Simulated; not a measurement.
System: Br vacancy in CaBr2 (P4_2/mnm) (charge state +1). Level of theory: PBE, PAW (plane waves to 420 eV).

48-site cell at the relaxed PBE lattice, the Γ point alone, smearing 0.01 eV, spin-restricted, no finite-size correction. Static, classical nuclei. The charge state is imposed; whether it is stable for some Fermi level was not computed. Forms of the defect that were not tried may lie lower.

Barriers: single points on a 2×2×2 k-point mesh shifted by half a step at the bands' geometries (they differ from the bands' own by up to 0.05 eV, and are uncertain by about as much).

Relaxed starting cell (atoms counted from 1):

```xyz
47
Lattice="13.7244 0.0000 0.0000 0.0000 13.7244 0.0000 0.0000 0.0000 8.8026" Properties=species:S:1:pos:R:3 pbc="T T T"
Ca    -0.0073     0.0083     0.0111
Ca    -0.0074     0.0084     4.4033
Ca    -0.0260     6.8960    -0.0162
Ca    -0.0264     6.8962     4.4303
Ca     6.9964    -0.1282    -0.1545
Ca     6.9955    -0.1269     4.5692
Ca     6.8625     6.8784     0.0108
Ca     6.8631     6.8774     4.4033
Ca     3.2351     3.6355     2.2070
Ca     3.4423     3.4265     6.6084
Ca     3.4044    10.2883     2.2072
Ca     3.4362    10.3367     6.6084
Ca    10.3062     3.4656     2.2071
Ca    10.2571     3.4331     6.6086
Ca    10.2972    10.2986     2.2073
Ca    10.3844    10.2113     6.6085
Br     5.5631     1.3122     6.6093
Br     5.4655     8.1897     2.2075
Br     5.4791     8.2070     6.6080
Br    12.4112     1.4117     2.2073
Br    12.3952     1.3989     6.6085
Br    12.3658     8.2362     2.2069
Br    12.3980     8.2100     6.6086
Br     1.2658     5.5922     2.2072
Br     1.3717     5.4934     6.6082
Br     1.3065    12.3465     2.2072
Br     1.3386    12.3930     6.6085
Br     8.2411     5.5558     2.2067
Br     8.1958     5.5255     6.6088
Br     8.1067    12.4820     2.2077
Br     8.3153    12.2556     6.6079
Br     2.2526     1.9753     0.0660
Br     2.2529     1.9750     4.3482
Br     2.0923     8.9576    -0.0143
Br     2.0919     8.9579     4.4285
Br     8.8343     2.1069     0.0445
Br     8.8336     2.1078     4.3699
Br     8.9162     8.9901     0.0122
Br     8.9173     8.9888     4.4022
Br     4.8887     4.6245     0.0646
Br     4.8899     4.6229     4.3492
Br     4.7555    11.7655     0.0446
Br     4.7552    11.7662     4.3697
Br    11.6293     4.7850    -0.0150
Br    11.6291     4.7850     4.4294
Br    11.5954    11.6886     0.0113
Br    11.5954    11.6887     4.4031
```
Cell charge +1.

End state 1 differs by these moves (Å; atoms that move under 0.08 Å are left out):

```csv
atom,element,Δx,Δy,Δz
3,Ca,0.12,0.07,0.03
5,Ca,-0.12,0.16,0.17
6,Ca,-0.32,-0.05,-0.16
9,Ca,0.19,-0.19,0.01
13,Ca,0.13,0.12,-0.16
14,Ca,0.18,0.15,0.17
16,Ca,-0.08,0.09,0.00
17,Br,0.13,0.17,-0.06
20,Br,-0.14,-0.07,0.04
21,Br,-0.12,-0.05,-0.03
24,Br,0.04,-0.10,0.01
28,Br,-0.05,-0.14,0.04
29,Br,0.00,-0.11,-0.03
30,Br,0.22,0.07,0.06
31,Br,0.01,0.30,-0.05
32,Br,-0.14,0.08,-0.06
33,Br,-0.13,0.07,0.06
36,Br,0.17,0.04,-0.03
37,Br,-3.14,-0.63,-2.10
40,Br,-0.11,0.16,-0.05
41,Br,-0.15,0.21,0.06
42,Br,0.05,-0.08,-0.03
43,Br,-0.05,-0.18,0.04
44,Br,0.12,0.14,0.03
45,Br,-0.09,-0.09,-0.02
47,Br,0.08,-0.07,0.01
```

Question: Give the forward and backward barriers to end state 1 at the level PBE, PAW.

Answer: forward 0.37 eV, backward 0.37 eV; at the saddle point atom 37 has neighbours Ca at 2.79, Ca at 2.94 Å. The saddle point's order was not checked.

End state 2 differs by these moves (Å; atoms that move under 0.08 Å are left out):

| atom | element | Δx | Δy | Δz |
|---|---|---|---|---|
| 5 | Ca | -0.27 | 0.27 | 0.00 |
| 6 | Ca | -0.27 | 0.27 | 0.00 |
| 9 | Ca | 0.19 | -0.19 | 0.00 |
| 10 | Ca | -0.11 | 0.10 | 0.00 |
| 15 | Ca | 0.19 | -0.19 | 0.00 |
| 16 | Ca | -0.11 | 0.10 | 0.00 |
| 17 | Br | -0.16 | 0.18 | 0.00 |
| 22 | Br | 0.09 | -0.09 | 0.00 |
| 24 | Br | 0.09 | -0.09 | 0.00 |
| 30 | Br | -2.49 | 2.50 | 0.00 |
| 31 | Br | -0.16 | 0.18 | 0.00 |
| 32 | Br | -0.13 | 0.08 | -0.05 |
| 33 | Br | -0.13 | 0.08 | 0.05 |
| 36 | Br | 0.13 | -0.13 | 0.00 |
| 37 | Br | 0.13 | -0.13 | 0.00 |
| 38 | Br | -0.08 | 0.13 | 0.05 |
| 39 | Br | -0.08 | 0.13 | -0.05 |
| 40 | Br | -0.08 | 0.13 | -0.05 |
| 41 | Br | -0.08 | 0.13 | 0.05 |
| 42 | Br | 0.13 | -0.13 | 0.00 |
| 43 | Br | 0.13 | -0.13 | 0.00 |
| 46 | Br | -0.13 | 0.08 | 0.05 |
| 47 | Br | -0.13 | 0.08 | -0.05 |

Question: Give the forward and backward barriers to end state 2 at the level PBE, PAW.

Answer: forward 0.69 eV, backward 0.69 eV; at the saddle point atom 30 has neighbours 2 Ca at 2.60 Å. The saddle point's order was not checked, and it lies on a symmetry element of the cell, where a band can be held.
